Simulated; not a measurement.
## SnO, response to strain

Take SnO in the litharge type structure (space group P4/nmm, No. 129; a = 3.837 Å, c = 4.759 Å; layered, stacked along the Cartesian z axis) as the base.

Strains are applied to the cell and any free atomic positions relax.

All numbers come from DFT with PBE-D3(BJ), PAW potentials and a 420 eV plane-wave cutoff, no SOC.

Computed cases, in order: isotropic strain −4.55 %; isotropic strain −3.61 %; the unstrained base; isotropic strain +1.18 %.

Between which two neighbouring cases does the band gap open or close?

Between the unstrained base (zero) and isotropic strain +1.18 % (0.27 eV). The whole series: isotropic strain −4.55 %: zero; isotropic strain −3.61 %: zero; the unstrained base: zero; isotropic strain +1.18 %: 0.27 eV. In the unstrained base the bands overlap by only about 0.01 eV, so it lies almost at the closing point, and small changes in cell or settings could open a tiny gap there.

Stability against distortions was not tested. The final runs are not spin-polarised. Real unstrained SnO is a semiconductor with a small indirect gap. PBE underestimates gaps, so the zero gap of the base is an error of this level of theory, and the real gap should close only under compression.
